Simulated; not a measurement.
# Bare Al wire along [111], 13 atoms a period

These are PBE (plane waves to 420 eV, PAW) values and carry that method's errors. Mesh 1×1×10. No spin polarisation. Isolated but for its images some 11 Å away. An idealised model, cut from the bulk lattice. It keeps the symmetry and period of its start, so it need not be a minimum against all distortions. Buckling under compression is shut out by symmetry and the short period.

* **period along the axis (13 atoms)**: 6.533 Å
* **largest distance between nuclei across the axis**: 5.49 Å
* **energy over the bulk Al**: +679 meV/atom
* **PBE gap**: none (under 0.01 eV)
* **work function (PBE)**: 4.16 eV
* **axial stiffness dF/dε**: 58 nN

```yaml
crystal:
  lattice:
    - [16.00000, 0.00000, 0.00000]
    - [0.00000, 17.00000, 0.00000]
    - [0.00000, 0.00000, 6.53319]
  atoms:
    - { symbol: Al, position: [0.35141, 0.41926, 0.00000] }
    - { symbol: Al, position: [0.35141, 0.58074, 0.00000] }
    - { symbol: Al, position: [0.39601, 0.50000, 0.33936] }
    - { symbol: Al, position: [0.44800, 0.41524, 0.66064] }
    - { symbol: Al, position: [0.44800, 0.58476, 0.66064] }
    - { symbol: Al, position: [0.50000, 0.33852, 0.00000] }
    - { symbol: Al, position: [0.50000, 0.50000, 0.00000] }
    - { symbol: Al, position: [0.50000, 0.66148, 0.00000] }
    - { symbol: Al, position: [0.55200, 0.41524, 0.33936] }
    - { symbol: Al, position: [0.55200, 0.58476, 0.33936] }
    - { symbol: Al, position: [0.60399, 0.50000, 0.66064] }
    - { symbol: Al, position: [0.64859, 0.41926, 0.00000] }
    - { symbol: Al, position: [0.64859, 0.58074, 0.00000] }
```
